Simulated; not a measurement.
The reference is Ta$_{2}$O$_{5}$ (space group C2, No. 5; a = 5.9244 Å, b = 5.0763 Å, c = 5.7491 Å, α = 90.00°, β = 117.45°, γ = 90.00°; a cell from a computed database, its experimental status unchecked).

Calculations: unnamed code, PBEsol, PAW, cutoff 420 eV, no SOC.

Before the change:

```
Property                         Value
-----------------------------  -------
Band gap                       2.40 eV
Width of the top valence band  0.72 eV
```

Modification: every lattice vector is shortened by 1.84 %, atoms relaxed at fixed cell.

Question: Estimate the effect on the band gap.

Answer: The band gap falls by 0.015 eV, from 2.40 eV to 2.38 eV.

Question: Estimate the effect on the energy relative to the base.

Answer: The energy rises by 19 meV/atom.

Question: What does the calculation give for the width of the top valence band after the change?

Answer: The width of the top valence band grows by 0.106 eV, from 0.72 eV to 0.82 eV.

With Ta present, leaving out spin-orbit coupling can change the band edges. The cells carry an imposed strain or load. Whether these cells are dynamically stable was not tested.
